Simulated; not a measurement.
GaN (wurtzite), prismatic {10-10} plane, cut in the gap of 1.86 Å between GaN and GaN layers, slip along <0001>. One fault in a tilted cell, atoms relaxed along the normal alone, height held, which raises the peaks. The relaxation kept the symmetry of its start, so a lower minimum of less symmetry isn't excluded. Γ-centred 8×5×2 mesh, Fermi-Dirac smearing of 0.05 eV. On the geometry relaxed with PBE (plane waves, PAW), PBE's highest fault energy of the shifts 1/6, 1/3, 1/2 and 2/3 is 4.08 J/m². No spin-orbit coupling.

Question: What does r2SCAN give on the same geometry, and which way does PBE differ? What does the single point cost against one with a GGA (PBEsol)?

Answer: 4.21 J/m²: PBE lies below it by 3 %. The others differ from it by -9 % (LDA), -6 % (PBEsol). A single point costs roughly 2 times PBEsol's, part of it from the higher cutoff (500 eV against 420 eV). r2SCAN is a yardstick, not the exact value, and runs at PBE's lattice, where the bulk stands at -11.0 GPa in LDA, -5.9 GPa in PBEsol, -6.1 GPa in r2SCAN.
